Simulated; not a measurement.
Base system: RuP2 (space group Pnnm, No. 58).

```xyz
6
Lattice="5.1027 0.0000 0.0000 0.0000 5.8686 0.0000 0.0000 0.0000 2.8620" Properties=species:S:1:pos:R:3 pbc="T T T"
P      1.7223     5.1164     1.4310
P      3.3804     0.7522     1.4310
P      4.2736     3.6865     0.0000
P      0.8291     2.1821     0.0000
Ru     2.5513     2.9343     1.4310
Ru     0.0000     0.0000     0.0000
```

Levels (PAW): PBEsol (420 eV, scalar-relativistic without spin-orbit coupling); PBEsol+SOC (420 eV, with spin-orbit coupling).

The geometry is relaxed with PBEsol.

| Item | Value |
|---|---|
| PBEsol smallest direct gap | 1.06 eV |
| PBEsol lowest conduction level above the VBM at special points | Z 1.19 eV; T 1.37 eV; R 1.58 eV; Γ 1.62 eV |
| PBEsol electron mass | 0.39 mₑ along a, 1.5 mₑ along b, 0.68 mₑ along c (off the special points) |

### Question
How does going to PBEsol+SOC change the smallest direct gap, lowest conduction level above the VBM at special points, hole mass and electron mass?

### Answer
The smallest direct gap stays 1.06 eV; the lowest conduction level above the VBM at special points becomes Z 1.18 eV; T 1.34 eV; R 1.56 eV; Γ 1.60 eV (PBEsol: Z 1.19 eV; T 1.37 eV; R 1.58 eV; Γ 1.62 eV); the hole mass comes out as 0.30 mₑ along a, 0.16 mₑ along b, 0.46 mₑ along c (at T); the electron mass becomes 0.39 mₑ along a, 1.6 mₑ along b, 0.69 mₑ along c (off the special points) (PBEsol: 0.39 mₑ along a, 1.5 mₑ along b, 0.68 mₑ along c (off the special points)).

Single points use the geometry relaxed with PBEsol. Differences between runs with and without spin-orbit coupling are approximate. Masses are band curvatures over ±0.01 Å⁻¹ around the edge. No phonon test of stability was made.
